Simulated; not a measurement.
Consider K2S in the anti-fluorite structure (space group Fm-3m, No. 225; a = 7.4620 Å). Axes: x, y, z lie along the cube axes.

Computed with an electronic-structure code, PBE, PAW, cutoff 420 eV, no spin-orbit coupling.

Base values:

- Smallest direct gap = 2.50 eV

It is then changed as follows: uniaxial strain ε_zz = +1.50 %, all other strain components held at zero; the atoms relax in the strained cell.

Q: How does this affect the smallest direct gap and energy relative to the base?

A: The smallest direct gap shrinks by 0.06 eV to 2.44 eV; the energy rises by 0.8 meV/atom.

Whether these cells are dynamically stable was not tested.
